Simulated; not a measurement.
Run on RuRh (P-6m2, 2 atoms in the cell): zone-centre phonon calculation.

Method: LDA (PW92), PAW files made with PBE (plane waves).

```yaml
crystal:
  lattice:
    - [2.77309, 0.00000, 0.00000]
    - [-1.38655, 2.40157, 0.00000]
    - [0.00000, 0.00000, 4.39938]
  atoms:
    - { symbol: Ru, position: [0.00000, 0.00000, 0.50000] }
    - { symbol: Rh, position: [0.66667, 0.33333, 0.00000] }
```

Reference input (self-consistent single point, DFT, PBEsol, plane waves, PAW files made with PBE): kpoints.mp_grid.grid = 9 9 5; hamiltonian.xc = pbesol; hamiltonian.pseudopotentials = {kind: paw} (an earlier, softer set of the program's PAW files); scf.occupations.method = fermi_dirac; scf.occupations.width = 0.136 eV. This run's input differs from it in these lines:

Input:
```diff
@@ -12,3 +12,3 @@
 hamiltonian:
-  xc: pbesol
+  xc: lda
   pseudopotentials: { paw: { folder: ./paw }, kind: paw }
@@ -16,6 +16,4 @@
   occupations: { method: fermi_dirac, width: 0.136 }
-output:
-  forces: true
-  eigenvalues: true
-  stress: true
+phonons:
+  method: dfpt
```

Output, abridged:

```
SCF iter   1: F=—  HF=-12038.292151 eV  |F-HF|=—  |Δ(HF+E_count)|=         —  Δρ=1.33e-1  dr2=5.75e0  ethr=3.10e-3  ⟨swp⟩=4.3  Hψ=5993  notcnv=0
all-band conjugate gradients solve this SCF's bands
preconditioner: auto → none
SCF iter   2: F=—  HF=-12037.207542 eV  |F-HF|=—  |Δ(HF+E_count)|=    1.08e0  Δρ=7.29e-2  dr2=1.90e0  ethr=3.10e-3  ⟨swp⟩=2.5  Hψ=3237  notcnv=0
   [... lines left out ...]
SCF iter   7: F=—  HF=-12036.749563 eV  |F-HF|=—  |Δ(HF+E_count)|=   7.36e-7  Δρ=1.31e-5  dr2=4.33e-8  ethr=1.98e-9  ⟨swp⟩=2.1  Hψ=2536  notcnv=0
SCF iter   8: F=—  HF=-12036.749563 eV  |F-HF|=—  |Δ(HF+E_count)|=   6.10e-9  Δρ=2.81e-6  dr2=1.30e-9  ethr=1.31e-10  ⟨swp⟩=2.1  Hψ=2661  notcnv=0
SCF iter   9: F=—  HF=-12036.749563 eV  |F-HF|=—  |Δ(HF+E_count)|=  4.73e-10  Δρ=3.00e-7  dr2=1.14e-11  ethr=3.94e-12  ⟨swp⟩=2.2  Hψ=2533  notcnv=0
SCF iter  10: F=-12036.749563 eV  HF=-12036.749563 eV  |F-HF|=3.64e-12  |Δ(HF+E_count)|=    0.00e0  Δρ=6.49e-8  dr2=7.90e-13  ethr=1.00e-12  ⟨swp⟩=5.0  Hψ=6186  notcnv=0
SCF 1 converged in 10 iterations: F = -12036.749563 eV  dr2 = 7.90e-13
DFPT response loops at Γ: preconditioner auto → Kerker (q_TF=auto, 2.783 Å⁻¹) (partly filled bands, converged f_vac=0.000) …
Free energy (F): -12036.749563 eV
Internal energy: -12036.583758 eV  (E = F + TS)
E sigma→0 (E₀):  -12036.666661 eV
Entropy (-TS):   -0.165805 eV (-82.903 meV/atom)
Fermi energy:    20.773849 eV
--- Phonons (Γ-DFPT): 4 representative perturbations + reference, on 75 of 405 k-points (Σ response iterations 12) ---
  k mesh reduced under 4 symmetry operations, with k and −k counted as one. Each operation leaves every solved displacement unchanged or reverses it
  ASR residual: 3.455e-4 → 0.000e0 eV/Å²; symmetrization residual: 2.887e-5 eV/Å²
  ASR residual per site (eV/Å²): 3.45e-4 3.43e-4
  Γ frequencies (cm⁻¹): 0.00 0.00 0.00 152.20 152.20 181.14
  non-analytic LO–TO correction: not included (Born effective charges unavailable; polar crystals: no LO–TO splitting at Γ)
```

The run converged in 10 iterations. 

Summary of the result:
- Free energy E − TS (on the zero of these files) = -12036.7496 eV
- Fermi level (on the code's own zero) = 20.77 eV
- Zone-centre frequencies (cm⁻¹; negative means imaginary) = 0, 0, 0, 152, 152, 181

The starting cell comes from a database of computed structures (which also holds hypothetical and non-ambient phases and stackings), without a prior relaxation at this level. Its lattice was rescaled by a random factor within 2.5 % of one. That leaves the cell stretched (the PBEsol reference run gives a pressure of about −22 GPa), so the frequencies aren't those of the equilibrium crystal. Spin polarisation is off.

Cost on one core of a shared machine: roughly 50 s.
